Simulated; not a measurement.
Results of r²SCAN+rVV10 (PAW) for ZnSnP2 (I-42d, No. 122, 8 atoms in the cell; start mp-4175).

Run with plane-wave cutoff 560 eV, 8×8×8 k mesh, Fermi–Dirac smearing 0.01 eV, scalar-relativistic PAW data made under PBE.

Cell (relaxed at this level):

```
CELL_PARAMETERS angstrom
     -2.81574     2.81574     5.64309
      2.81574    -2.81574     5.64309
      2.81574     2.81574    -5.64309
ATOMIC_POSITIONS crystal
  Zn 0.75000 0.25000 0.50000
  Zn 0.00000 0.00000 0.00000
  Sn 0.25000 0.75000 0.50000
  Sn 0.50000 0.50000 0.00000
  P  0.37500 0.35269 0.47769
  P  0.64731 0.12500 0.02231
  P  0.87500 0.89731 0.52231
  P  0.10269 0.62500 0.97769
```

**Question.** Give the computed band gap.

**Answer.** 
* **band gap**: 1.28 eV

Spin–orbit coupling is not included.

Computed values are for the static lattice.

A start named mp-… is a Materials Project structure, which need not be a measured phase.
